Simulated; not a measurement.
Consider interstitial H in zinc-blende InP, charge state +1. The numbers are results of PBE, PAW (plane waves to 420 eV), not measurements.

64-site cell at the relaxed PBE lattice, one k-point at (0.250, 0.250, 0.250), smearing 0.05 eV, spin-restricted, no finite-size correction. Static, classical nuclei. PBE gaps are too small, and in this host the defect's levels may merge with the bands. The charge state is imposed; whether it is stable for some Fermi level was not computed. Sites that were not tried may lie lower.

Barriers: single points on a 2×2×2 k-point mesh shifted by half a step at the bands' geometries.

Relaxed starting cell (atoms counted from 1):

```xyz
65
Lattice="11.9200 0.0000 0.0000 0.0000 11.9200 0.0000 0.0000 0.0000 11.9200" Properties=species:S:1:pos:R:3 pbc="T T T"
In    -0.3672    -0.3739     0.3491
In    -0.0072    -0.0125     5.9613
In    -0.0060     5.9499     0.0043
In    -0.0049     5.9645     5.9458
In     5.9559    -0.0125     0.0054
In     5.9690    -0.0086     5.9468
In     5.9724     5.9668     0.0062
In     5.9649     5.9596     5.9554
P      1.4916     1.4858     4.4924
P      1.7260     1.7237    10.2131
P      1.5071     7.4378     4.4821
P      1.4887     7.4277    10.4321
P      7.4437     1.5018     4.4822
P      7.4315     1.4831    10.4320
P      7.4534     7.4464     4.4679
P      7.4397     7.4338    10.4117
In     0.0283     2.9768     3.0030
In    -0.0439     3.0532     8.8587
In    -0.0083     8.8892     3.0249
In     0.0228     8.9036     8.9296
In     5.9656     2.9844     2.9804
In     5.9710     2.9847     8.9280
In     5.9577     8.9314     2.9829
In     5.9578     8.9349     8.9334
P      1.4917     4.4741     1.4996
P      1.5044     4.4975     7.4201
P      1.5207    10.3805     1.5426
P      1.4874    10.4222     7.4483
P      7.4560     4.4670     1.4882
P      7.4585     4.4720     7.4437
P      7.4483    10.4230     1.4944
P      7.4487    10.4242     7.4473
In     2.9838     0.0205     3.0058
In     3.0598    -0.0476     8.8599
In     2.9903     5.9601     2.9802
In     2.9893     5.9647     8.9288
In     8.8947    -0.0129     3.0252
In     8.9070     0.0169     8.9287
In     8.9378     5.9507     2.9810
In     8.9416     5.9533     8.9320
P      4.4794     1.4849     1.5004
P      4.5025     1.5011     7.4200
P      4.4731     7.4513     1.4885
P      4.4767     7.4521     7.4443
P     10.3846     1.5148     1.5414
P     10.4254     1.4808     7.4476
P     10.4294     7.4428     1.4932
P     10.4307     7.4459     7.4475
In     3.0709     3.0633     0.0516
In     2.9923     2.9869     5.9488
In     2.9810     8.9083    -0.0223
In     2.9864     8.9375     5.9582
In     8.9143     2.9748    -0.0245
In     8.9437     2.9820     5.9569
In     8.8921     8.8864     0.0067
In     8.9344     8.9297     5.9611
P      4.4798     4.4744     4.4654
P      4.5055     4.5008    10.4149
P      4.4720    10.4282     4.4673
P      4.4719    10.4212    10.4364
P     10.4350     4.4655     4.4654
P     10.4255     4.4671    10.4361
P     10.4270    10.4217     4.4755
P     10.3733    10.3704    10.3862
H      0.9082     0.9032    -0.8636
```
Cell charge +1.

End state 1 differs by these moves (Å; atoms that move under 0.08 Å are left out):

```json
[
 {"atom": "1", "element": "In", "Δx": "0.26", "Δy": "0.31", "Δz": "-0.29"},
 {"atom": "10", "element": "P", "Δx": "-0.04", "Δy": "-0.40", "Δz": "0.41"},
 {"atom": "18", "element": "In", "Δx": "-0.19", "Δy": "0.15", "Δz": "-0.16"},
 {"atom": "65", "element": "H", "Δx": "1.59", "Δy": "-0.43", "Δz": "0.38"}
]
```

Q: Estimate the forward and backward barriers to end state 1 that PBE, PAW returns for this input.

A: forward 0.29 eV, backward 0.030 eV; at the saddle point atom 65 has neighbours P at 1.44 Å. The saddle point's order was not checked, and it lies on a symmetry element of the cell, where a band can be held.
